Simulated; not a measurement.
# A computed series for YN: response to strain

Take YN in the rock salt structure (space group Fm-3m, No. 225; a = 4.896 Å) as the base. Axes: x, y, z lie along the cube axes.

Strains are applied to the cell and any free atomic positions relax; under biaxial strain the out-of-plane vector relaxes too.

Computed with r2SCAN/PAW, no spin-orbit coupling.

Candidates:
(a) biaxial strain +1.00 %, plane normal [001], relaxed out of plane
(b) biaxial strain +1.50 %, plane normal [001], relaxed out of plane
(c) biaxial strain +3.00 %, plane normal [001], relaxed out of plane
(d) biaxial strain +2.50 %, plane normal [001], relaxed out of plane
(e) biaxial strain +2.00 %, plane normal [001], relaxed out of plane

Notes on the quantities. energy relative to the base: free energy F.

Order them by energy relative to the base, lowest first.

(a) biaxial strain +1.00 %, plane normal [001], relaxed out of plane (+3.3 meV/atom), (b) biaxial strain +1.50 %, plane normal [001], relaxed out of plane (+7.3 meV/atom), (e) biaxial strain +2.00 %, plane normal [001], relaxed out of plane (+13 meV/atom), (d) biaxial strain +2.50 %, plane normal [001], relaxed out of plane (+20 meV/atom), (c) biaxial strain +3.00 %, plane normal [001], relaxed out of plane (+28 meV/atom)

Stability against distortions was not tested.
